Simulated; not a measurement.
## Response to strain in GeSe

The reference is GeSe in the GeS type structure (space group Pnma, No. 62; layered, stacked along the Cartesian x axis).

```yaml
crystal:
  lattice:
    - [10.51975, 0.00000, 0.00000]
    - [0.00000, 3.82370, 0.00000]
    - [0.00000, 0.00000, 4.14287]
  atoms:
    - { symbol: Ge, position: [0.61626, 0.75000, 0.59745] }
    - { symbol: Ge, position: [0.88374, 0.25000, 0.09745] }
    - { symbol: Ge, position: [0.38374, 0.25000, 0.40255] }
    - { symbol: Ge, position: [0.11626, 0.75000, 0.90255] }
    - { symbol: Se, position: [0.35696, 0.75000, 0.99218] }
    - { symbol: Se, position: [0.14304, 0.25000, 0.49218] }
    - { symbol: Se, position: [0.64304, 0.25000, 0.00782] }
    - { symbol: Se, position: [0.85696, 0.75000, 0.50782] }
```

Cartesian axes are those of the cell as printed.

Strains are applied to the cell and any free atomic positions relax; under biaxial strain the out-of-plane vector relaxes too; under stress the whole cell relaxes.

Level of theory: PBEsol-D3(BJ), no spin-orbit coupling.

Notes on the quantities. pressure: mean of the normal stresses, compression positive.

| case | shortest interatomic distance | smallest direct gap | band gap | pressure |
|---|---|---|---|---|
| base | 2.559 Å | 0.61 eV | 0.11 eV | 0.00 GPa |
| biaxial strain −1.92 %, plane normal [001], relaxed out of plane | 2.552 Å | 0.67 eV | 0.29 eV | 1.00 GPa |
| biaxial strain −0.80 %, plane normal [001], relaxed out of plane | 2.561 Å | 0.63 eV | ___ | 0.40 GPa |
| isotropic strain +0.61 % | 2.560 Å | 0.61 eV | 0.21 eV | ___ |
| isotropic strain +2.34 % | 2.552 Å | ___ | 0.49 eV | -0.27 GPa |
| uniaxial stress, 1 GPa tension along x | 2.563 Å | – | ___ | – |

Task: Complete the table.

Result: 
- biaxial strain −0.80 %, plane normal [001], relaxed out of plane, band gap: 0.16 eV
- isotropic strain +0.61 %, pressure: -0.47 GPa
- isotropic strain +2.34 %, smallest direct gap: 0.65 eV
- uniaxial stress, 1 GPa tension along x, band gap: zero

Beyond what the load breaks, stability against distortions was not tested. The final runs are not spin-polarised. Gaps under 0.05 eV, about the width of the smearing, are given as zero. The D3 term's C6 switches between coordination references near this geometry, which can add small steps to energies. The zero or small gap of GeSe can change with the level of theory.
